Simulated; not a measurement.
An input (r2SCAN (PAW; 500 eV plane waves; no spin-orbit coupling), earlier PAW set):

Input:
```yaml
crystal:
  lattice:
    - [0, 2.0138170226, 2.0138170226]
    - [2.0138170226, 0, 2.0138170226]
    - [2.0138170226, 2.0138170226, 0]
  atoms:
    - { symbol: C, position: [0, 0, 0] }
    - { symbol: Si, position: [0.5, 0.5, 0.5] }
basis: { ecutwfc: 500, ecutrho_ratio: 4, xc_grid: 4, fft_grid_basis: typed }
kpoints: { mp_grid: { grid: [20, 20, 20] } }
hamiltonian:
  xc: r2scan
  dispersion: none
  pseudopotentials: { paw: { folder: ./paw }, kind: paw }
scf: { occupations: { method: fermi_dirac, width: 0.05 }, convergence: { dr2_threshold: 0.0000000002 } }
output: { forces: true, stress: true }
checkpoint: { write: state.ck, write_every: 1000 }
```

**Question.** Which symmetry and how many k-points will the program report, and about how many plane waves at Γ?

**Answer.** Space group Fm-3m (ITA 225) with 48 operations, k-points 256 of 8000, and 411 plane waves at Γ.

Whether these cells are dynamically stable was not tested. All final runs are without spin polarisation. The cell was made from RuSi by this change: Ru → C; on relaxation it became rock-salt SiC, a known high-pressure form (at ambient pressure SiC is tetrahedrally bonded).
